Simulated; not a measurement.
Start of a relaxation of (SiC)7/(GaN)7 zinc blende (110) superlattice on GaN +1.0% (GaN held in this type, which need not be the stable form):

```xyz
28
Lattice="3.2485 0.0000 0.0000 0.0000 4.5940 0.0000 0.0000 0.0000 21.6417" Properties=species:S:1:pos:R:3 pbc="T T T"
Si     0.0000     0.0000     0.0000
C      1.6242     1.1485     0.0000
Si     1.6242     2.2970     1.4948
C      0.0000     3.4455     1.4948
Si     0.0000     0.0000     2.9895
C      1.6242     1.1485     2.9895
Si     1.6242     2.2970     4.4843
C      0.0000     3.4455     4.4843
Si     0.0000     0.0000     5.9791
C      1.6242     1.1485     5.9791
Si     1.6242     2.2970     7.4738
C      0.0000     3.4455     7.4738
Si     0.0000     0.0000     8.9686
C      1.6242     1.1485     8.9686
Ga     1.6242     2.2970    10.5144
N      0.0000     3.4455    10.5144
Ga     0.0000     0.0000    12.1113
N      1.6242     1.1485    12.1113
Ga     1.6242     2.2970    13.7082
N      0.0000     3.4455    13.7082
Ga     0.0000     0.0000    15.3051
N      1.6242     1.1485    15.3051
Ga     1.6242     2.2970    16.9021
N      0.0000     3.4455    16.9021
Ga     0.0000     0.0000    18.4990
N      1.6242     1.1485    18.4990
Ga     1.6242     2.2970    20.0959
N      0.0000     3.4455    20.0959
```

Computed with PBE (plane waves to 420 eV, PAW). Scalar-relativistic, without spin–orbit coupling. Its k-point mesh 7×5×1, Fermi–Dirac width 0.01 eV.

Held fixed: cell quantities a, b, angles; free forces relaxed under 0.02 eV/Å.

**Question.** What does it relax into, and how much energy is released?

**Answer.** The energy falls by 0.640 eV, and the end has space group Pmm2, which the start had and the run cannot lower.

```xyz
28
Lattice="3.2485 0.0000 0.0000 0.0000 4.5940 0.0000 0.0000 0.0000 21.8780" Properties=species:S:1:pos:R:3 pbc="T T T"
Si     0.0000    -0.0454    -0.0483
C      1.6242     1.0213    -0.0182
Si     1.6242     2.2045     1.4751
C      0.0000     3.3372     1.4502
Si     0.0000    -0.0887     2.9980
C      1.6242     1.0461     3.0069
Si     1.6242     2.2042     4.5333
C      0.0000     3.3404     4.5333
Si     0.0000    -0.0887     6.0685
C      1.6242     1.0461     6.0596
Si     1.6242     2.2045     7.5914
C      0.0000     3.3372     7.6163
Si     0.0000    -0.0454     9.1148
C      1.6242     1.0213     9.0847
Ga     1.6242     2.3242    10.6370
N      0.0000     3.5528    10.6312
Ga     0.0000     0.1080    12.2665
N      1.6242     1.2499    12.2919
Ga     1.6242     2.4075    13.8754
N      0.0000     3.5473    13.8666
Ga     0.0000     0.1122    15.4723
N      1.6242     1.2507    15.4723
Ga     1.6242     2.4075    17.0691
N      0.0000     3.5473    17.0779
Ga     0.0000     0.1080    18.6780
N      1.6242     1.2499    18.6526
Ga     1.6242     2.3242    20.3075
N      0.0000     3.5528    20.3133
```
